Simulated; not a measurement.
BaSnO3 (Pm-3m), the program with PBE, rigid bands: Condition of this run: functional PBE, cell relaxed with it. band gap 0.48 eV, N_c = 1.20e18 cm⁻³ and N_v = 4.33e20 cm⁻³ at 300 K, conductivity masses of 0.143 mₑ (electrons) and 2.01 mₑ (holes). Take k_BT = 0.02585 eV.

Question: What thermal injection velocity √(2k_BT/πm) limits a ballistic channel?

Answer: 1.42e7 cm/s for electrons and 3.79e6 cm/s for holes, a ratio of √(m_h/m_e) = 3.75, for dilute carriers.

Question: Find the intrinsic carrier density and the intrinsic Fermi level.

Answer: n_i = √(N_c N_v) exp(−E_g/2k_BT) = 2.28e19 × exp(−9.28) = 2.1e15 cm⁻³. The level lies (k_BT/2) ln(N_v/N_c) = 76 meV from mid-gap (positive towards the conduction band). Each 0.1 eV added to the gap lowers n_i by a factor of 6.9.

PBE puts the gap of this wide-gap oxide far too low, so the real intrinsic density is many orders of magnitude smaller. Rigid, parabolic bands with the computed gap; masses take one relaxation time for all states. Spin-orbit coupling is left out; where it splits the top of the valence band, N_v and the p-type Seebeck coefficient come out somewhat high without it.
